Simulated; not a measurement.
The parent structure is Mg$_{2}$Sn (space group Fm-3m, No. 225; a = 6.816 Å).

Calculations: PBE (PAW; 420 eV plane waves; spin-orbit coupling left out).

Base values:

Pressure: 0.0 GPa
Band gap: zero

One thing is altered: an isotropic linear strain of +0.58 %, atoms relaxed at fixed cell.

Problem. What happens to the energy relative to the base?

Solution. The energy rises by 1.0 meV/atom.

Problem. How does this affect the pressure?

Solution. The pressure goes from zero to -0.7 GPa.

Problem. What happens to the band gap?

Solution. The band gap remains zero.

No phonon test of stability was made.
